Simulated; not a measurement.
AlSb under load (space group Imm2), PBEsol with spin-orbit coupling, rigid bands. Condition of this run: uniaxial stress along [110] of 1 GPa (compression positive) (the target of the relaxation). Band gap 0.85 eV, N_c = 3.23e19 cm⁻³ and N_v = 4.93e18 cm⁻³ at 300 K, conductivity masses along x (a = (-0.02, 3.06, 3.10) Å; b = (3.06, -0.02, 3.10) Å; c = (3.04, 3.04, 0.00) Å) of 0.431 mₑ (electrons) and 0.288 mₑ (holes). Take k_BT = 0.02585 eV.

Task: Find the intrinsic carrier density and the intrinsic Fermi level.

Result: n_i = √(N_c N_v) exp(−E_g/2k_BT) = 1.26e19 × exp(−16.44) = 9.1e11 cm⁻³. The level lies (k_BT/2) ln(N_v/N_c) = -24 meV from mid-gap (positive towards the conduction band). Each 0.1 eV added to the gap lowers n_i by a factor of 6.9.

Task: What thermal injection velocity √(2k_BT/πm) limits a ballistic channel along the direction named?

Result: 8.20e6 cm/s for electrons and 1.00e7 cm/s for holes, a ratio of √(m_h/m_e) = 0.817, for dilute carriers.

Task: What built-in voltage has an abrupt junction with N_A = 1e16 and N_D = 1e17 cm⁻³, all dopants ionised?

Result: V_bi = E_g/e − (k_BT/e) ln(N_c N_v/(N_A N_D)) = 0.85 − 0.02585 × 11.98 = 0.54 V, for the computed gap.

Rigid bands with the computed gap; masses take one relaxation time for all states.
